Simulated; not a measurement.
What x(Hf) = 0.667, 9 atoms, P-3m1 does to ZrO2

The reference is ZrO2 in the fluorite structure (space group Fm-3m, No. 225; a = 5.1159 Å).

The other end (x = 1) is HfO2 in the fluorite structure (space group Fm-3m, No. 225): 11.04 Å³/atom, gap 3.75 eV; this end may not be an ambient phase.

Modification: a fraction x = 0.667 of the Zr sites is given to Hf, ordered in a cell of 9 atoms (starting symmetry P-3m1) and fully relaxed.

The values are results of Kohn–Sham DFT with the PBE functional, run with PAW and 420 eV plane waves, no spin-orbit coupling, not measurements. Settings: 11×11×4 k-points, 0.05 eV Fermi–Dirac smearing, for the changed cell.

| quantity | base | changed | shift |
|---|---|---|---|
| volume per atom | 11.16 Å³ | 11.08 Å³ | -0.08 Å³ |
| density | 6.11 g/cm³ | 9.06 g/cm³ | +2.95 g/cm³ |
| shortest interatomic distance | 2.215 Å | 2.204 Å | -0.011 Å |
| band gap | 3.32 eV | 3.50 eV | +0.18 eV |
| gap character (in this cell's own zone, which can be folded) | – | indirect, M → Γ | – |
| mixing energy | – | 0 meV/atom | – |
| deviation of the volume from the linear (Vegard-type) interpolation | – | 0.0 % | – |
| bowing parameter b of this ordering, from Eg = [1−x] Eg[0] + x Eg[1] − b x [1−x] | – | 0.5 eV | – |
| mean first-shell distances | – | Zr–O 2.215 Å (end compound 2.215 Å), Hf–O 2.208 Å (end compound 2.207 Å) | – |

Final structure:

```xyz
9
Lattice="3.6087 0.0000 0.0000 -1.8044 3.1253 0.0000 0.0000 0.0000 8.8403" Properties=species:S:1:pos:R:3 pbc="T T T"
Hf     1.8044     1.0418     7.3716
Zr     0.0000     0.0000     4.4202
Hf     0.0000     2.0835     1.4688
O      0.0000     0.0000     6.6403
O      0.0000     2.0835     3.6749
O      1.8044     1.0418     0.7351
O      1.8044     1.0418     5.1655
O      0.0000     0.0000     2.2000
O      0.0000     2.0835     8.1052
```

These are small ordered cells, not random alloys; other orderings at the same x differ. Spin-orbit coupling, missing from the scalar runs, can matter with Hf. Stability against distortions was not tested. This is not the structure that ZrO2 has at room temperature and ambient pressure. This is not the structure that HfO2 has at room temperature and ambient pressure. Labels are those of the standard path for the cell's own space group.
